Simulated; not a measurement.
**HfO2 under a change: biaxial strain −0.83 %, plane normal [111], relaxed out of plane**

Base system: HfO₂ in the fluorite structure (space group Fm-3m, No. 225; a = 5.0010 Å). Axes: x, y, z lie along the cube axes.

The change: compressive biaxial strain of 0.83 % in the plane normal to [111], as in epitaxy on a mismatched substrate; the out-of-plane cell vector and the atoms relax.

Calculations: LDA (PAW, without spin-orbit coupling). Γ-centred 11×11×11 mesh, Fermi–Dirac width 0.05 eV.

- Space group = R-3m (No. 166) (base Fm-3m (No. 225))
- Shortest interatomic distance = 2.155 Å (base 2.166 Å)
- Energy relative to the base (free energy F) = +1.4 meV/atom
- Pressure (mean of the normal stresses, compression positive) = 18.8 kbar (base 0.0 kbar)
- Band gap = 3.68 eV (base 3.66 eV)
- Gap character = direct at F, which is the cubic cell's X (base direct at X)
- Hole mass = 0.28 mₑ along k, 2.5 mₑ across (at F) (base 0.28 mₑ along k, 3.0 mₑ across (at X))
- Out-of-plane strain = +1.02 %
- Ratio −ε⊥/ε∥ = 1.23
- Mean in-plane stress (compression positive) = +2.8 GPa

Spin-orbit coupling, missing from the scalar runs, can matter with Hf. Masses are band curvatures over ±0.01 Å⁻¹ around the edge. Along k means along the line from Γ to the band edge. No phonon test of stability was made. This is not the structure that HfO2 has at room temperature and ambient pressure. Labels are those of the standard path for the cell's own space group.
